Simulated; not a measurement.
# ferroelectric LiNbO3: the defect Bi on the Li site

Method: PBE, PAW (plane waves to 420 eV). Cell: 120 sites, 2×2×1; final energies on a 2×2×2 Γ-centred mesh. Site at the start: the Li site. Finite-size correction: monopole term and site-potential alignment. Dielectric constants: PBE linear response of the host. Host gap at this level: 3.53 eV. A cell of this size leaves errors of a few tenths of an eV. Levels are measured in PBE's own, too narrow, gap. Spin–orbit coupling is left out, which matters for these heavy elements. Each state is the lowest found from its start.

Charges from +2 to −1 were run; one beyond them could lie lower near a band edge.

| charge | moment (μB) | point group | largest move off a lattice site (Å) | image correction with alignment (eV) |
|---|---|---|---|---|
| +2 | not spin-polarised | C3 | 0.28 | 0.74 |
| +1 | 1.0 | C1 | 0.27 | 0.35 |
| 0† | not spin-polarised | – | 0.26 | 0.00 |
| −1† | quenched | – | 0.25 | -0.31 |

† Not settled in this cell, so no level is given: charge 0: carriers not clearly localised; charge −1: a level filled in part, carriers not clearly localised.

Point groups are those of the whole cell at tolerances of 0.03 and 0.1 Å ("near" where only the looser one holds); none is given for unsettled states.

Starting moments that weren't kept: charge −1 began with 1 μB and ended with 0.0.

Transition levels above the valence-band maximum: ε(+2/+1) = 3.33 eV. With a charge missing or unsettled, these needn't be thermodynamic levels.

Flagged in the runs: a host whose relaxation on this sampling wasn't shown to rest, a strain field that reaches the edge of the cell.

All states together cost roughly 11 core-hours.
